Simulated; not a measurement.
## SnS2 with two functionals, Sn → C

Start from SnS$_{2}$ in the CdI2 type structure (space group P-3m1, No. 164; a = 3.6694 Å, c = 5.8062 Å; layered, stacked along the Cartesian z axis).

(Cell as relaxed with PBE-D3(BJ).)

Levels (PAW): PBE-D3(BJ) (420 eV, without spin-orbit coupling); PBEsol-D3(BJ) (420 eV, no spin-orbit coupling).

Each level relaxes its own structure.

```json
[
 {"base": "volume per atom", "PBE-D3(BJ)": "22.57 Å³", "PBEsol-D3(BJ)": "21.15 Å³"},
 {"base": "lattice parameter a", "PBE-D3(BJ)": "6.934 bohr", "PBEsol-D3(BJ)": "6.852 bohr"},
 {"base": "band gap", "PBE-D3(BJ)": "1.27 eV", "PBEsol-D3(BJ)": "0.96 eV"}
]
```

The change: every Sn is replaced by C; the structure is relaxed again.

| quantity | PBE-D3(BJ) | PBEsol-D3(BJ) |
|---|---|---|
| volume per atom | 13.79 Å³ | 12.95 Å³ |
| c/a ratio | 1.992 | 1.940 |
| band gap | zero | zero |

PBE-D3(BJ)'s volume per atom lies 0.84 Å³ above PBEsol-D3(BJ)'s (6.5 %); PBE-D3(BJ)'s c/a ratio lies 0.052 above PBEsol-D3(BJ)'s; the two agree on the band gap. Neither level is exact; PBEsol-D3(BJ) is the comparison here, not a measurement.

Whether these cells are dynamically stable was not tested. As relaxed here, CS2 is a hypothetical phase, not in the database extracts checked. The final runs are not spin-polarised. CS2 keeps the parent's space group P-3m1 and six S neighbours around each C at both levels, but its c/a ratio is much larger than that of SnS2.
